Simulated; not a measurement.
# LiNbO3: pressure series

The parent structure is LiNbO3 in its paraelectric high-temperature phase (space group R-3c, No. 167; a = 5.182 Å, c = 13.648 Å (hexagonal axes)), held by symmetry; the ground state is the polar R3c phase, which isn't treated here.

Cell and atoms are relaxed at each pressure.

Method: DFT with PBEsol, PAW potentials and a 420 eV plane-wave cutoff, spin-orbit coupling left out.

Candidates:
(a) pressure 5 GPa
(b) pressure 0.3 GPa
(c) pressure 7.5 GPa

Base values:

Band gap: 2.55 eV

Q: Order them by band gap, highest first.

A: (c) pressure 7.5 GPa (2.67 eV), (a) pressure 5 GPa (2.65 eV), (b) pressure 0.3 GPa (2.56 eV)

Load acts through the strain it causes; cell and atoms are relaxed under it. Stability against distortions was not tested. No other phases were tried under pressure.
